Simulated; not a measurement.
# A constructed model of the (110) surface of bcc W, a pseudomorphic layer of Re in the host's stacking (bottom of the slab: a bare face, its two planes held)

Level of theory: PBE (plane waves to 420 eV, PAW).

Slab: 7 atoms, 14.1 Å thick at the start with caps and adatoms; k 14x14x1, smearing 0.1 eV, dipole-corrected; 2 atoms held, the rest relaxed; held to the start's symmetry, so lower structures may exist; no spin, no spin-orbit, no U. It is one candidate, not shown to be the stable structure of the face. The Re layer started too far out and moved inwards by 0.70 Å, so the energy released by relaxation reflects that starting guess and is no property of the surface.

```
Item                                           Result
-----------------------------  ----------------------
work function of the top face                 4.91 eV
energy released by relaxation                 1.32 eV
cost                           roughly 4 core-minutes
```
